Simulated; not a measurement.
**A computed series for SiC: response to strain**

Start from SiC in the wurtzite structure (space group P6_3mc, No. 186; a = 3.076 Å, c = 5.048 Å). Axes: x lies along a and z along c of the hexagonal cell.

Strains are applied to the cell and any free atomic positions relax; under biaxial strain the out-of-plane vector relaxes too.

Computed with PBEsol/PAW, no SOC.

Notes on the quantities. pressure: mean of the normal stresses, compression positive.

```csv
case,out-of-plane strain,band gap,pressure
base,–,2.12 eV,0.00 GPa
"biaxial strain −3.00 %, plane normal [001], relaxed out of plane",(withheld),(withheld),(withheld)
"biaxial strain −2.40 %, plane normal [001], relaxed out of plane",+0.53 %,1.79 eV,10.60 GPa
"biaxial strain −1.80 %, plane normal [001], relaxed out of plane",+0.40 %,1.88 eV,7.76 GPa
"biaxial strain −1.20 %, plane normal [001], relaxed out of plane",+0.26 %,1.97 eV,5.05 GPa
"biaxial strain −0.60 %, plane normal [001], relaxed out of plane",+0.13 %,2.05 eV,2.46 GPa
```

Problem. Some entries are withheld; estimate them.

Solution. 
- biaxial strain −3.00 %, plane normal [001], relaxed out of plane, out-of-plane strain: +0.68 %
- biaxial strain −3.00 %, plane normal [001], relaxed out of plane, band gap: 1.69 eV
- biaxial strain −3.00 %, plane normal [001], relaxed out of plane, pressure: 13.56 GPa

No phonon test of stability was made.
